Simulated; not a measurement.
# Co under a change: tensor shear ε_yz = +3.81 %

Base system: Co in the hcp (Mg type) structure (space group P6_3/mmc, No. 194; a = 2.456 Å, c = 3.972 Å; ferromagnetic; relaxed with 0.1 eV smearing). Axes: x lies along a and z along c of the hexagonal cell.

One thing is altered: tensor shear ε_yz = +3.81 % (engineering shear γ = 0.0762), atoms relaxed at fixed cell.

Method: PBEsol, PAW, 420 eV (no spin-orbit coupling). Settings: 27×27×15 k-points, 0.1 eV Fermi–Dirac smearing.

| quantity | base | changed | shift |
|---|---|---|---|
| volume per atom | 10.38 Å³ | 10.36 Å³ | -0.02 Å³ |
| space group | P6_3/mmc (No. 194) | C2/m (No. 12) | – |
| shortest interatomic distance | 2.440 Å | 2.366 Å | -0.0745 Å |
| energy relative to the base (free energy F) | 0 meV/atom | +20 meV/atom | +20 meV/atom |
| pressure (mean of the normal stresses, compression positive) | 0.0 GPa | 1.1 GPa | +1.1 GPa |
| band gap | zero | zero | – |
| magnetic state | ferromagnetic | ferromagnetic | – |
| largest site moment | 1.63 μB | 1.63 μB | 0.00 μB |
| largest internal atomic displacement | – | 0.016 Å | – |
| stress (xx, yy, zz, yz, xz, xy; compression positive) | – | (1.4, -0.1, 1.9, -7.7, 0.0, 0.0) GPa | – |

Cost of the whole job for the changed cell (relaxation, final SCF and bands): very roughly 21 core-minutes.

Other magnetic orders, which the real material may have, were not ruled out. The cells carry an imposed strain or load. Whether these cells are dynamically stable was not tested. The base started in P-3m1 and relaxed to P6_3/mmc at this level.
